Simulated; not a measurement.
A structure of Bi2Se3 on Bi2Se3 on Bi2Se3 (facing atoms over hollows or bridges) off equilibrium:

```xyz
15
Lattice="4.1256 0.0000 0.0000 -2.0628 3.5728 0.0000 0.0000 0.0000 46.4000" Properties=species:S:1:pos:R:3 pbc="T T T"
Se     0.0000     2.3819     9.0000
Bi     2.0628     1.1909    10.7000
Se     0.0000     0.0000    12.7000
Bi     0.0000     2.3819    14.7000
Se     2.0628     1.1909    16.4000
Se     0.0000     2.3819    19.5000
Bi     0.0000     0.0000    21.2000
Se     2.0628     1.1909    23.2000
Bi     0.0000     2.3819    25.2000
Se     0.0000     0.0000    26.9000
Se     0.0000     2.3819    30.0000
Bi     2.0628     1.1909    31.7000
Se     0.0000     0.0000    33.7000
Bi     0.0000     2.3819    35.7000
Se     2.0628     1.1909    37.4000
```

All values below come from PBE+D3(BJ) (plane waves to 420 eV, PAW). Spin–orbit coupling is left out. Its k-point mesh 9×9×1, Fermi–Dirac width 0.01 eV. A dipole correction is on.

Problem. What forces act on the atoms (eV/Å, in the order given)?

Solution. 
```
atom     Fx     Fy      Fz
----  -----  -----  ------
Se1   0.000  0.000   0.809
Bi2   0.000  0.000  -0.479
Se3   0.000  0.000   0.011
Bi4   0.000  0.000   0.491
Se5   0.000  0.000  -0.684
Se6   0.000  0.000   0.691
Bi7   0.000  0.000  -0.496
Se8   0.000  0.000   0.002
Bi9   0.000  0.000   0.488
Se10  0.000  0.000  -0.685
Se11  0.000  0.000   0.689
Bi12  0.000  0.000  -0.497
Se13  0.000  0.000  -0.009
Bi14  0.000  0.000   0.478
Se15  0.000  0.000  -0.808
```
